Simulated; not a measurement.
## What biaxial strain −0.42 %, plane normal [111], relaxed out of plane does to PbF2

Start from PbF2 in the fluorite structure (space group Fm-3m, No. 225; a = 6.0007 Å). Axes: x, y, z lie along the cube axes.

The change: biaxial strain −0.42 %, plane normal [111], relaxed out of plane (Cartesian); in-plane vectors clamped, the third vector and the atoms free.

All numbers come from Kohn–Sham DFT with the PBE functional, run with PAW and 420 eV plane waves, no spin-orbit coupling. Settings: 10×10×10 k-points, 0.05 eV Fermi–Dirac smearing.

- Volume per atom: 17.94 Å³ (base 18.01 Å³)
- Shortest interatomic distance: 2.592 Å (base 2.598 Å)
- Energy relative to the base (free energy F): +0.2 meV/atom
- Pressure (mean of the normal stresses, compression positive): 0.25 GPa (base 0.00 GPa)
- Band gap: 4.42 eV (base 4.42 eV)
- Gap character: indirect, H₂ → F
- Electron mass: 2.5 mₑ along k, 0.50 mₑ across (at X) (base 2.5 mₑ along k, 0.51 mₑ across (at X))
- Valley order (the lowest conduction-band minima on the path, energy above the VBM, named in the base's zone): X along [010] 4.42 eV; L along [111] 4.99 eV; L along [1-1-1] 5.04 eV; a point along [1-10], about 0.6 Å⁻¹ from Γ 5.40 eV (base X along ⟨100⟩ 4.42 eV; L along ⟨111⟩ 5.03 eV; a point along ⟨110⟩, about 0.6 Å⁻¹ from Γ 5.40 eV)
- Out-of-plane strain: +0.48 %
- Mean in-plane stress (compression positive): +0.4 GPa

Cost of the whole job for the changed cell (relaxation, final SCF and bands): roughly 40 core-seconds.

With Pb present, leaving out spin-orbit coupling can change the band edges. Masses are band curvatures over ±0.01 Å⁻¹ around the edge. Along k means along the line from Γ to the band edge. Stability against distortions was not tested. k-point labels follow each cell's own Brillouin zone.
